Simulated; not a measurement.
Starting structure for the (320) surface of fcc Pb in its 1x1 cell, outermost plane spacing 0.70 Å in the ideal cut.

```
CELL_PARAMETERS angstrom
      5.03865     0.00000     0.00000
     -2.51933     9.08356     0.00000
      0.00000     0.00000    26.50000
ATOMIC_POSITIONS crystal
  Pb 0.19231 0.38462 0.30224
  Pb 0.38462 0.76923 0.32861
  Pb 0.57692 0.15385 0.35498
  Pb 0.76923 0.53846 0.38135
  Pb 0.96154 0.92308 0.40771
  Pb 0.15385 0.30769 0.43408
  Pb 0.34615 0.69231 0.46045
  Pb 0.53846 0.07692 0.48682
  Pb 0.73077 0.46154 0.51318
  Pb 0.92308 0.84615 0.53955
  Pb 0.11538 0.23077 0.56592
  Pb 0.30769 0.61538 0.59229
  Pb 0.50000 0.00000 0.61865
  Pb 0.69231 0.38462 0.64502
  Pb 0.88462 0.76923 0.67139
  Pb 0.07692 0.15385 0.69776
```

These are PBE (plane waves to 420 eV, PAW) values and carry that method's errors.

Set-up: 16 atoms, 10.5 Å thick at the start (thin: gaps and levels are the slab's own); mesh 8x4x1; 0.1 eV smearing; dipole correction on; all atoms relaxed; held to the part of the start's symmetry that mesh and held atoms allow; no spin, no spin-orbit, no U.

Question: Which atoms move most when this structure relaxes, how far, and what energy is gained?

Answer: the energy falls by 0.39 eV. Moves over a fifth of the largest (Å, atoms counted from 1):

| atom | Δx | Δy | Δz |
|---|---|---|---|
| Pb1 | -0.01 | 0.03 | 0.31 |
| Pb16 | 0.01 | -0.03 | -0.31 |
| Pb2 | -0.02 | -0.16 | 0.24 |
| Pb15 | 0.02 | 0.16 | -0.24 |
| Pb5 | -0.02 | -0.11 | -0.10 |
| Pb12 | 0.02 | 0.11 | 0.10 |
| Pb8 | 0.00 | 0.02 | -0.14 |
| Pb9 | 0.00 | -0.02 | 0.14 |
| Pb4 | -0.01 | -0.07 | 0.10 |
| Pb13 | 0.01 | 0.07 | -0.10 |
| Pb3 | -0.01 | 0.05 | -0.09 |
| Pb14 | 0.01 | -0.05 | 0.09 |
| Pb6 | 0.00 | -0.09 | 0.00 |
| Pb11 | 0.00 | 0.09 | 0.00 |
| Pb7 | 0.00 | -0.01 | 0.08 |
| Pb10 | 0.00 | 0.01 | -0.08 |

Path of the relaxation:

```
step  E − E_final (eV)  largest force component (eV/Å)
----  ----------------  ------------------------------
1                0.391                           0.650
2                0.093                           0.296
3                0.016                           0.163
5                0.000                           0.017
```
